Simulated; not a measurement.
Pair distribution function (total) of Al (fcc), cell Al32, started from the crystal, held near 2 GPa [in the run: it stayed crystalline; mean temperature 299 K (target 300 K); density 2.81 g/cm³, volume -4 % from the start crystal's; 2×2×2 k-points, which a denser mesh shifts by -0.5 GPa in pressure and 0.08 eV/Å in forces], from MD at 299 K. Calculation: r2SCAN (plane waves, PAW). Volume per atom 15.95 Å³, mean pressure 2.2 GPa.

(r (Å), g(r)): (1.82, 0.00); (1.86, 0.00); (1.90, 0.00); (1.94, 0.00); (1.98, 0.00); (2.02, 0.00); (2.06, 0.00); (2.10, 0.00); (2.14, 0.00); (2.18, 0.00); (2.22, 0.00); (2.26, 0.00); (2.30, 0.00); (2.34, 0.00); (2.38, 0.00); (2.42, 0.00); (2.46, 0.00); (2.50, 0.02); (2.54, 0.07); (2.58, 0.33); (2.62, 0.93); (2.66, 2.25); (2.70, 3.99); (2.74, 5.82); (2.78, 7.11); (2.82, 7.25); (2.86, 6.58); (2.90, 5.30); (2.94, 3.54); (2.98, 2.28); (3.02, 1.18); (3.06, 0.62); (3.10, 0.30); (3.14, 0.12); (3.18, 0.04); (3.22, 0.01); (3.26, 0.00); (3.30, 0.00); (3.34, 0.00); (3.38, 0.00); (3.42, 0.00); (3.46, 0.00); (3.50, 0.00); (3.54, 0.00); (3.58, 0.00); (3.62, 0.00); (3.66, 0.01); (3.70, 0.02); (3.74, 0.09); (3.78, 0.23); (3.82, 0.53); (3.86, 0.84); (3.90, 1.25); (3.94, 1.58)

Problem. From these data, give where the first shell ends and the number of neighbours in it.

Solution. g is nil from 3.3 to 3.6 Å, so any cut there serves; 12.0 neighbours in the shell, from n = 4πρ∫r²g(r)dr.
